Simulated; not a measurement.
Base system: Lu in the hcp (Mg type) structure (space group P6_3/mmc, No. 194; a = 3.506 Å, c = 5.482 Å; relaxed with 0.1 eV smearing). Axes: x lies along a and z along c of the hexagonal cell.

All numbers come from PBE, no spin-orbit coupling.

Before the change:

The pressure is 0.0 GPa and the shortest interatomic distance comes out as 3.407 Å.

One thing is altered: biaxial strain +1.50 %, plane normal [001], relaxed out of plane (Cartesian); in-plane vectors clamped, the third vector and the atoms free.

Question: How does this affect the pressure?

Answer: The pressure (mean of the normal stresses, compression positive) goes from zero to -1.0 GPa.

Question: What happens to the shortest interatomic distance?

Answer: The shortest interatomic distance goes up by 0.0032 Å, from 3.407 Å to 3.411 Å, both on a 19×19×11 k-mesh with 0.1 eV smearing. This is too small to be settled: on a 15×15×9 mesh with 0.05 eV smearing, the unstrained distance alone comes out as 3.400 Å.

Stability against distortions was not tested.
